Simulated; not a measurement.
For SrO2 (I4/mmm, No. 139; cell taken from a computed entry), LDA (PAW) gives:

| Item | Value |
|---|---|
| lattice constant a | 3.475 Å |
| lattice parameter c | 6.462 Å |

Q: What does HSE06 (plane waves, PAW) give for the same quantities?

A: 
- lattice constant a: 3.538 Å (rises by 1.8 %)
- lattice parameter c: 6.698 Å (grows by 3.7 %)

Changes are worked out from the printed values.

Unless a cell is named, each level is at its own relaxed cell (LDA 13.01, HSE06 13.97 Å³/atom).

Caveats: the relaxation could not lower the start's symmetry, so the cell can be a saddle point above a distorted one (LDA, HSE06). The program's density-functional and Hartree–Fock values are scalar-relativistic unless marked +SOC, with PAW data made under PBE.
